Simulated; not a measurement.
## CoO in the zinc blende structure (space group F-43m, No. 216; ferromagnetic; a cell from a computed database, its experimental status unchecked)

```
CoO
1.0
    0.00000     2.28229     2.28229
    2.28229     0.00000     2.28229
    2.28229     2.28229     0.00000
Co O
1 1
Direct
  0.50000   0.50000   0.50000
  0.75000   0.75000   0.75000
```

Calculations: PBEsol+U (U_eff on d states: Co 3.32 eV) (PAW, no spin-orbit coupling). Settings: 12×12×12 k-points, 0.05 eV Fermi–Dirac smearing.

The volume per atom comes out as 11.89 Å³. The density is 5.23 g/cm³. The band gap is 0.29 eV, direct at Γ and the electron mass (principal values) is 0.10 mₑ. The hole mass (degenerate bands, along [100]) is 0.11, 1.5, 1.5 mₑ and the magnetic state is ferromagnetic. The total energy is -2825.721 eV/atom (σ→0; compares only within this code and set-up).

Other magnetic orders, which the real material may have, were not ruled out. Masses are band curvatures over ±0.01 Å⁻¹ around the edge. One number stands for values within 4 % of each other. The relaxation started from a rhombohedrally distorted cell (R3m) and went to F-43m at this level. Stability against other distortions is untested. A zero or small gap at this level can be the functional's error rather than a property of the material.
